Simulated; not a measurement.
The starting structures come from a database of crystals and need not be the phases stable at ambient conditions.

 Where the default PAW files enter, the runs use the earlier of the program's two default sets.

Consider the following.

```
CdS
1.0
    3.89368     0.00000     0.00000
   -1.94684     3.37202     0.00000
    1.94684     1.12401     3.17917
Cd S
1 1
Direct
  0.00000   0.00000   0.00000
  0.00000   0.50000   0.50000
```

Space group of this cell: Fm-3m, rock salt. The cell is taken as given; by r2SCAN its mean pressure is -2.2 GPa.

The current runs along the normal of the first two printed vectors, the (111) plane. All runs by the program, plane waves and PAW, without spin-orbit coupling; the base is r2SCAN. Gaps are read on a 12×12×12 k-mesh, but on 10×10×10 for all lengths scaled by 1.02, so that row's small change in gap may partly come from the mesh. κ is that of the slowest-decaying state on a 12×12 mesh across the current.

```json
[
 {"run": "base", "mean pressure (GPa)": "-2.2", "gap (eV)": "0.74", "mid-gap κ (1/Å)": "0.138"},
 {"run": "all lengths scaled by 0.98", "mean pressure (GPa)": "2.9", "gap (eV)": "0.74", "mid-gap κ (1/Å)": "0.138"},
 {"run": "all lengths scaled by 1.02", "mean pressure (GPa)": "-5.9", "gap (eV)": "0.71", "mid-gap κ (1/Å)": "0.119"},
 {"run": "lengths across the current scaled by 0.98, ions clamped", "mean pressure (GPa)": "1.0", "gap (eV)": "___", "mid-gap κ (1/Å)": "___"},
 {"run": "lengths across the current scaled by 1.02, ions clamped", "mean pressure (GPa)": "-4.8", "gap (eV)": "0.70", "mid-gap κ (1/Å)": "0.123"},
 {"run": "lengths along the current scaled by 0.97, ions clamped", "mean pressure (GPa)": "0.2", "gap (eV)": "___", "mid-gap κ (1/Å)": "___"},
 {"run": "lengths along the current scaled by 1.03, ions clamped", "mean pressure (GPa)": "-4.2", "gap (eV)": "0.67", "mid-gap κ (1/Å)": "0.132"}
]
```

Question: Complete the blanks.

Answer: 
- lengths across the current scaled by 0.98, ions clamped, gap (eV): 0.69
- lengths across the current scaled by 0.98, ions clamped, mid-gap κ (1/Å): 0.137
- lengths along the current scaled by 0.97, ions clamped, gap (eV): 0.69
- lengths along the current scaled by 0.97, ions clamped, mid-gap κ (1/Å): 0.136
